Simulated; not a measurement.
CdS: response to strain

The parent structure is CdS in the zinc blende structure (space group F-43m, No. 216).

Space group F-43m (No. 216); a = b = c = 5.8777 Å, α = β = γ = 90.00°

```tsv
atom	site	symmetry	x	y	z
Cd	4a	-43m	0.0000	0.0000	0.0000
S	4d	-43m	0.7500	0.7500	0.7500
```
(The calculation used a cell of 2 atoms; values per cell refer to that cell.)

Strains are applied to the cell and any free atomic positions relax.

Calculations: r2SCAN, no SOC.

Candidates:
(a) isotropic strain −1.50 %
(b) isotropic strain −2.50 %
(c) isotropic strain −1.00 %
(d) isotropic strain −3.00 %
(e) isotropic strain −0.50 %

Notes on the quantities. energy relative to the base: free energy F.

Order them by energy relative to the base, highest first.

(d) isotropic strain −3.00 % (+43 meV/atom), (b) isotropic strain −2.50 % (+30 meV/atom), (a) isotropic strain −1.50 % (+10 meV/atom), (c) isotropic strain −1.00 % (+4.5 meV/atom), (e) isotropic strain −0.50 % (+1.1 meV/atom)

Whether these cells are dynamically stable was not tested.
